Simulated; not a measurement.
Base system: TlBr in the CsCl type structure (space group Pm-3m, No. 221; a = 3.840 Å). Axes: x, y, z lie along the cube axes.

Method: LDA, PAW, 420 eV (no SOC).

Modification: the cell is scaled by 1.0300 in all directions, atoms relaxed at fixed cell.

Question: Predict the stress tensor and what it implies for the stiffness.

Answer: Stress of the strained cell less that of the base (GPa, compression positive):
```
  -2.37    0.00    0.00
   0.00   -2.37    0.00
   0.00    0.00   -2.37
```

Then B = −ΔP/(ΔV/V₀) with ΔV/V₀ = 0.0927 gives secant stiffness values (nonlinear terms included at this strain): B ≈ 26 GPa.

As a check, the harmonic strain energy −½ V₀ Δσ:ε is 19 meV/atom; the computed energy rise is 21 meV/atom.

No phonon test of stability was made.
